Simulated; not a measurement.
The parent structure is MoSe$_{2}$ in the 2H-MoS2 type structure (space group P6_3/mmc, No. 194; layered, stacked along the Cartesian z axis).

```xyz
6
Lattice="3.3049 0.0000 0.0000 -1.6525 2.8621 0.0000 0.0000 0.0000 13.0914" Properties=species:S:1:pos:R:3 pbc="T T T"
Mo     0.0000     1.9081     3.2729
Mo     1.6525     0.9540     9.8186
Se     0.0000     1.9081     8.1616
Se     1.6525     0.9540     1.6159
Se     1.6525     0.9540     4.9298
Se     0.0000     1.9081    11.4755
```

Calculations: r2SCAN+rVV10 (PAW; 500 eV plane waves; no spin-orbit coupling), earlier PAW set.

Modification: the cell is scaled by 0.9729 in all directions; the atoms relax in the strained cell.

### Question
What does the calculation give for the mean gap deformation potential ΔEg/Δln V after the change?

### Answer
The mean gap deformation potential ΔEg/Δln V is +1.4 eV.

No phonon test of stability was made.
